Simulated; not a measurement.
A computed series for ZrS2: thickness series

Consider ZrS2 in the CdI2 type structure (space group P-3m1, No. 164; a = 3.578 Å, c = 5.540 Å; layered, stacked along the Cartesian z axis).

Free-standing slabs (3 atom(s) a layer) normal to the stacking axis with 15 Å of vacuum; in-plane cell relaxed.

Calculations: PBEsol-D3(BJ), PAW, 420 eV (no spin-orbit coupling).

Notes on the quantities. excess energy per area of both faces: slab less bulk energy over the cell's area: twice a surface energy.

```tsv
variant	band gap	excess energy per area of both faces	shortest interatomic distance
base	0.29 eV	–	4.788 bohr
1 layer	0.94 eV	?	4.802 bohr
2 layers	0.82 eV	0.69 J/m²	?
3 layers	?	?	4.791 bohr
```

### Question
Fill in the withheld entries from the trend.

### Answer

- 1 layer, excess energy per area of both faces: 0.65 J/m²
- 2 layers, shortest interatomic distance: 4.795 bohr
- 3 layers, band gap: 0.76 eV
- 3 layers, excess energy per area of both faces: 0.70 J/m²

The excess energy carries the mismatch between the slab's and the bulk's meshes. Stability against distortions was not tested. The zero or small gap of ZrS2 can change with the level of theory.
